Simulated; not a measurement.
Consider MoSi$_{2}$ (space group I4/mmm, No. 139; relaxed with 0.1 eV smearing).

```
MoSi2
1.0
   -1.60839     1.60839     3.93729
    1.60839    -1.60839     3.93729
    1.60839     1.60839    -3.93729
Si Mo
2 1
Cartesian
  0.00000   0.00000   5.23599
  0.00000   0.00000   2.63858
  0.00000   0.00000   0.00000
```

Cartesian axes are those of the cell as printed.

Level of theory: PBE, PAW, 420 eV (no SOC).

For the base:

```
Item                             Value
-----------------------------  -------
Pressure                       0.0 GPa
Shortest interatomic distance  2.597 Å
```

It is then changed as follows: a pure shear with ε_xz = ε_zx = 0.0171; the atoms relax in the strained cell.

Task: Predict the new pressure.

Result: The pressure (mean of the normal stresses, compression positive) goes from zero to 0.3 GPa.

Task: What happens to the energy relative to the base?

Result: The energy rises by 9.6 meV/atom.

Task: How does this affect the shortest interatomic distance?

Result: The shortest interatomic distance shrinks by 0.002 Å, from 2.597 Å to 2.595 Å.

No phonon test of stability was made. All final runs are without spin polarisation.
